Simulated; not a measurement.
# Evanescent states of MoSe2 (P6_3/mmc, 6 atoms a cell, 19.7 Å³ an atom, 3 GPa at this level) along the normal of (110)

Calculation: r2SCAN (plane waves, PAW).

The gap is the functional's own, uncorrected, and κ follows it; spin-orbit coupling is left out. Mid-gap values are interpolated between the computed energies.

Energies count from the valence-band top; κ is the least over a 6×4 mesh across the current.

```csv
E (eV),κ (1/Å),where
0.03,0.076,Γ
0.09,0.132,Γ
0.15,0.171,Γ
0.21,0.205,Γ
0.27,0.215,Γ
0.33,0.217,Γ
0.39,0.212,Γ
0.45,0.200,Γ
0.51,0.187,Γ
0.57,0.172,Γ
0.63,0.155,Γ
0.69,0.134,Γ
0.75,0.107,Γ
0.81,0.068,Γ
```

### Question
How thick must the barrier be to attenuate the transmission by 10^8 when the electrodes' Fermi level lies at 0.15 eV, and what attenuation does that film give at 0.57 eV?

### Answer
d = 8 ln 10 / (2 × 0.171) = 53.9 Å. At 0.57 eV it gives 8 × 0.172/0.171 = 8.0 decades.
